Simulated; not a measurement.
Start of a relaxation of zinc blende AlN, (001) cell, strained to BP (AlN held in this type, which need not be the stable form; held in plane at the lattice of BP):

```yaml
crystal:
  lattice:
    - [3.21619, 0.00000, 0.00000]
    - [0.00000, 3.21619, 0.00000]
    - [0.00000, 0.00000, 4.29358]
  atoms:
    - { symbol: Al, position: [0.00000, 0.00000, 0.00000] }
    - { symbol: N, position: [0.50000, 0.00000, 0.25000] }
    - { symbol: Al, position: [0.50000, 0.50000, 0.50000] }
    - { symbol: N, position: [0.00000, 0.50000, 0.75000] }
```

Level of theory: PBE (plane waves to 420 eV, PAW). Scalar-relativistic, without spin–orbit coupling. Its k-point mesh 10×10×7, Fermi–Dirac width 0.01 eV.

Held fixed: cell quantities a, b, angles; free forces relaxed under 0.01 eV/Å.

What does it relax into, and how much energy is released?

The energy falls by 0.005 eV, and the end has space group I-4m2, which the start had and the run cannot lower.

```yaml
crystal:
  lattice:
    - [3.21619, 0.00000, 0.00000]
    - [0.00000, 3.21619, 0.00000]
    - [0.00000, 0.00000, 4.23628]
  atoms:
    - { symbol: Al, position: [0.00000, 0.00000, 0.00000] }
    - { symbol: N, position: [0.50000, 0.00000, 0.25000] }
    - { symbol: Al, position: [0.50000, 0.50000, 0.50000] }
    - { symbol: N, position: [0.00000, 0.50000, 0.75000] }
```
